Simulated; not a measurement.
# Band offsets of SrZrO3 against SrTiO3

Offsets in eV, SrZrO3 less SrTiO3, by the potential line-up in superlattices of n layers of SrTiO3 and m of SrZrO3; lattices are PBE's; HSE06 edges stand on the PBE line-up; where a layer carries a field, the mean of both interfaces. Materials are held in the type named, stable or not. Perovskites are untilted and non-polar by symmetry, strained to the in-plane lattice named, with the height relaxed. Every interface shares an SrO plane, so rows that differ only in n/m show the effect of layer thickness.

Values marked by level come from PBE (plane waves to 420 eV, PAW); HSE06 (plane waves to 420 eV, PAW). Geometries and values that name no level are of the first. No spin–orbit coupling; the runs are not spin-polarised; PBE gaps are too small against experiment. HSE06 ran on meshes of its own (5×5×5); its edges and gaps are taken over the mesh and over extra points off it, mostly where PBE has its edges.

```
type and plane               in-plane lattice  n/m  interfaces  ΔEv PBE  ΔEc PBE  ΔEv HSE06  ΔEc HSE06
---------------------------  ----------------  ---  ----------  -------  -------  ---------  ---------
(1) cubic perovskite (001)              KTaO3  5/3       plain    -0.09        –      -0.12      +1.55
(2) cubic perovskite (001)              KTaO3  4/4       plain    -0.15        –      -0.18      +1.49
(3) cubic perovskite (001)        SrTiO3 -1 %  4/4       plain    -0.08        –      -0.12      +1.42
(4) cubic perovskite (001)        SrTiO3 -2 %  4/4       plain    -0.05        –      -0.09      +1.44
(5) cubic perovskite (001)        SrTiO3 +1 %  4/4       plain    -0.12        –      -0.15      +1.46
(6) cubic perovskite (001)        SrTiO3 +2 %  4/4       plain    -0.15        –      -0.18      +1.48
(7) cubic perovskite (001)        SrTiO3 +3 %  4/4       plain    -0.16        –      -0.19      +1.52
(8) cubic perovskite (001)             SrTiO3  5/3       plain    -0.02        –      -0.06      +1.48
(9) cubic perovskite (001)             SrTiO3  4/4       plain    -0.09        –      -0.13      +1.42
(10) cubic perovskite (001)       SrZrO3 -3 %  4/4       plain    -0.17        –      -0.19      +1.50
(11) cubic perovskite (001)            SrZrO3  5/3       plain    -0.09        –      -0.09      +1.70
(12) cubic perovskite (001)            SrZrO3  4/4       plain    -0.20        –      -0.20      +1.60
(13) cubic perovskite (001)            SrZrO3  4/5       plain    -0.21        –      -0.21      +1.58
```
